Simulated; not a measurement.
**NH2 on the 1x1 (111) surface of fcc Ni, ferromagnetic, one in a 2x2 cell, started at the site 'bridge Ni-Ni (span 2.5 Å)'**

All values below come from PBE (plane waves to 420 eV, PAW).

Set-up: 19 atoms, 6.0 Å thick at the start under the adsorbate (thin: gaps and levels are the slab's own); mesh 7x7x1; 0.1 eV smearing; dipole correction on; 8 atoms held, the rest relaxed; symmetry of the start imposed; spin-polarised, no spin-orbit, no U, no dispersion correction. At the end it is bonded to 2 Ni. In PBE it is, or lies within 0.03 eV of, the lowest of the starts that converged.

```
Item                                                                                                                      Result
--------------------------------------------------------------------------------------  ----------------------------------------
adsorption energy against NH3(g) − ½ H2(g)                                                                             -0.073 eV
work function of the top face                                                                                            3.29 eV
change of the work function                                                                                             -1.79 eV
change of the step from the bottom to the top vacuum level, against the clean slab                                      -1.78 eV
energy released by relaxation                                                                                            0.32 eV
height of the binding atom over the mean of the host atoms within 0.3 Å of the top one                                   1.584 Å
magnetic moment of the cell                                                                                             10.36 μB
nearest host atoms of the binding atom                                                  Ni at 1.93 Å, Ni at 1.93 Å, Ni at 2.73 Å
largest move of a host atom                                                                                               0.14 Å
cost                                                                                              around 60 core-minutes (rough)
```

A negative adsorption energy means that the adsorbate is more stable on the surface than in its reference.
